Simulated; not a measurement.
The starting structures come from a database of crystals and need not be the phases stable at ambient conditions.

Crystal: PtS (P4_2/mmc, not sure to be the ambient phase, 4 atoms a cell, 18.7 Å³ an atom); both levels run on this one cell.

Complex bands along the normal of (001) by the program (plane waves, PAW, no spin-orbit coupling). r2SCAN gives a gap of 0.78 eV and a slowest mid-gap decay of 0.124 1/Å.

Problem. What does PBE give on the same cell, and what does that do to the current through 2 nm?

Solution. Gap 0.46 eV, κ = 0.110 1/Å. The mid-gap transmission through 2 nm changes by exp(2 × 20 × (0.124 − 0.110)) = a factor of 1.8 against r2SCAN.

The program is a code for electronic structure.
